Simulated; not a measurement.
# Pressure series in CrGe

Base system: CrGe (space group P2_13, No. 198; a = 4.7002 Å; ferromagnetic; a cell from a computed database, its experimental status unchecked).

Cell and atoms are relaxed at each pressure.

Level of theory: PBEsol (PAW, no spin-orbit coupling).

```tsv
P (GPa)	V (Å³/atom)
-1.99	13.133
-0.99	13.055
0.30	12.957
0.70	12.928
1.50	12.870
3.00	12.766
5.00	12.634
7.50	12.479
10.00	12.336
```

Question: Fit a third-order Birch–Murnaghan equation of state.

Answer: Least squares on P(V) = (3B₀/2)[(V₀/V)^(7/3) − (V₀/V)^(5/3)]·[1 + (3/4)(B₀′ − 4)((V₀/V)^(2/3) − 1)] gives V₀ = 12.98 Å³/atom, B₀ = 174 GPa and B₀′ = 4.8.

The magnetic state is the one reached from the starting moments; the real material's order can differ, and small cells can't hold many antiferromagnetic ones. Load acts through the strain it causes; cell and atoms are relaxed under it. No phonon test of stability was made. No other phases were tried under pressure.
